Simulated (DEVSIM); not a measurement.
DEVSIM, 1D drift-diffusion, Boltzmann statistics, complete ionisation; no tunnelling, impact ionisation, image-force lowering or self-heating.

Structure: GaP n+/n-/n+ resistor, at 300 K.

```csv
layer (left to right),material,thickness (μm),Nd (cm⁻³),τn (s),τp (s)
1,GaP,0.120,7e17,1.4e-7,1.4e-7
2,GaP,1.30,9.4e12,1.4e-7,1.4e-7
3,GaP,0.380,7.9e17,1.4e-7,1.4e-7
```

Left contact: ohmic. Right contact: ohmic. Voltage is applied to the left contact. Recombination: SRH at mid-gap. Mobility is μmin + (μ − μmin)/(1 + (N/Nref)^α).

This is a model device: material constants are rounded textbook-type values typed into the input, and sizes, dopings and lifetimes were drawn at random. Values at 300 K. The table also holds parameters that only a changed run uses.

| parameter | GaP |
|---|---|
| gap (eV) | 2.26 |
| affinity (eV) | 3.8 |
| permittivity | 11.1 |
| Nc (cm⁻³) | 1.8e19 |
| Nv (cm⁻³) | 1.9e19 |
| μn (cm²/Vs) | 250 |
| μp (cm²/Vs) | 150 |
| μn,min | 10 |
| μp,min | 10 |
| Nref,n | 4.4e18 |
| Nref,p | 1e18 |
| αn | 0.8 |
| αp | 0.85 |
| Cn (cm⁶/s) | 1e-30 |
| Cp (cm⁶/s) | 1e-30 |

One input was changed, with this effect: dark forward voltage at 100 A/cm² 0.560 → 0.182 V.

Question: Which change was it?
A) thickness of layer 2 1.3 → 0.78 μm
B) thickness of layer 3 0.38 → 0.13 μm
C) minority lifetime in layer 1 1.4e-07 → 4.2e-08 s
D) constant mobility in place of the doping-dependent one
E) Auger recombination switched on

Answer: A, thickness of layer 2 1.3 → 0.78 μm
